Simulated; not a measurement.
Troubleshooting the program: a failed run on Zn2GaCuSe4 (R3m, 8 atoms in the cell). The aim is a self-consistent single point with DFT, LDA (PW92), plane waves, PAW files made with PBE.

The input file:

Input:
```yaml
# Zn2GaCuSe4
crystal:
  lattice:
    - [2.039270, 1.177373, 13.176523]
    - [-2.039270, 1.177373, 13.176523]
    - [0.000000, -2.354746, 13.176523]
  atoms:
    - { symbol: Zn, position: [0.501587, 0.501587, 0.501587] }
    - { symbol: Zn, position: [0.252693, 0.252693, 0.252693] }
    - { symbol: Ga, position: [0.750000, 0.750000, 0.750000] }
    - { symbol: Cu2+, position: [0.995310, 0.995310, 0.995310] }
    - { symbol: Se, position: [0.060463, 0.060463, 0.060463] }
    - { symbol: Se, position: [0.812660, 0.812660, 0.812660] }
    - { symbol: Se, position: [0.562747, 0.562747, 0.562747] }
    - { symbol: Se, position: [0.314573, 0.314573, 0.314573] }
basis:
  ecutwfc: 30.9 Ry
kpoints:
  mp_grid: { grid: [5, 5, 5], shift: [0.5, 0.5, 0.5] }
hamiltonian:
  xc: lda
  pseudopotentials: { paw: { folder: ./paw }, kind: paw }
scf:
  occupations: { method: cold, width: 0.0073 Ry }
output:
  forces: true
  eigenvalues: true
  stress: true
```

Log, with long lists cut:

```
Error: YAML parse error: error: line 11 column 17: `Cu2+` is not an element symbol (H … Og, case-exact)
  --> <input>:11:17
   |
 9 |     - { symbol: Zn, position: [0.252693, 0.252693, 0.252693] }
10 |     - { symbol: Ga, position: [0.750000, 0.750000, 0.750000] }
11 |     - { symbol: Cu2+, position: [0.995310, 0.995310, 0.995310] }
   |                 ^ `Cu2+` is not an element symbol (H … Og, case-exact)
12 |     - { symbol: Se, position: [0.060463, 0.060463, 0.060463] }
13 |     - { symbol: Se, position: [0.812660, 0.812660, 0.812660] }
   |
```

**Question.** Read the log: what does the program object to, and what is the fix?

**Answer.** The fault is a mistyped element symbol. The symbol names no element. To fix it, correct the symbol. The program stopped before any SCF iteration.

An input that runs soundly differs in these lines (not the only fix; some lines may just follow from the change or write a value another way):
```diff
-    - { symbol: Cu2+, position: [0.995310, 0.995310, 0.995310] }
+    - { symbol: Cu, position: [0.995310, 0.995310, 0.995310] }
```

With that input, the run converged in 17 iterations: free energy E − TS (on the zero of these files) -38291.6185 eV; Fermi level (on the code's own zero) 7.20 eV; pressure -5.51 GPa; largest force (vector length) 0.332 eV/Å (DFT, LDA (PW92), plane waves, PAW files made with PBE).

On the sound input: the starting cell comes from a database of computed structures (which also holds hypothetical and non-ambient phases and stackings), without a prior relaxation at this level. Spin polarisation is off. With a pressure of about -6 GPa the cell is away from its equilibrium volume at this level. The program's pressure includes its estimate of the finite-basis (Pulay) stress. The run gives no clean gap (levels at the Fermi energy touch, overlap or are partly filled at this smearing), which alone does not show that the compound is a metal.
